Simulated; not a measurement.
InP: response to strain and stress

Take InP in a hypothetical hexagonal structure (space group P6_422, 6 atoms a cell, four unlike neighbours around each atom; not zinc blende) as the base. Axes: x lies along a and z along c of the hexagonal cell.

Atoms relax in every strained cell; under biaxial strain the out-of-plane vector relaxes, under stress the whole cell.

Computed with an electronic-structure code, PBE, PAW, cutoff 420 eV, spin-orbit coupling left out.

Notes on the quantities. band gap:  (uncertain: the edges found look like a band crossing or inverted bands).

```csv
variant,band gap,volume per atom,pressure
base,zero,23.70 Å³,0.0 GPa
"biaxial strain +1.02 %, plane normal [001]",under 0.05 eV,___,___
uniaxial strain ε_xx = −1.26 %,zero,23.40 Å³,0.8 GPa
uniaxial strain ε_xx = −1.24 %,zero,23.40 Å³,0.8 GPa
```

Task: Some entries are withheld; estimate them.

Result: 
- biaxial strain +1.02 %, plane normal [001], volume per atom: 23.99 Å³
- biaxial strain +1.02 %, plane normal [001], pressure: -0.7 GPa

Without a gap, the k-mesh and 0.05 eV smearing of these runs leave anisotropic stresses uncertain by several tenths of a GPa, and small strain energies with them. Each relaxation kept the symmetry of its starting cell; stability was not tested. The base is a generated model structure; InP need not exist in this form. A zero or small gap at this level can be the functional's error rather than a property of the material.
